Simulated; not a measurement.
Consider a (001) superlattice of 4 layers of MgO and 4 of TiN (both in the rock salt type), in-plane lattice that of MgO; the cell holds Mg4O4Ti4N4. TiN is a metal, and barriers are from its Fermi level to the edges of the other layer.

These are PBE (plane waves to 420 eV, PAW) values and carry that method's errors. No spin–orbit coupling; the runs are not spin-polarised. Its k-point mesh 12×12×2, Fermi–Dirac width 0.05 eV.

Task: Predict its period and band alignment.

Result: 
| Property | Result |
|---|---|
| period | 17.15 Å |
| in-plane lattice vector | 3.008 Å |
| hole barrier (PBE) | 3.40 eV |
| electron barrier (PBE) | 1.06 eV |
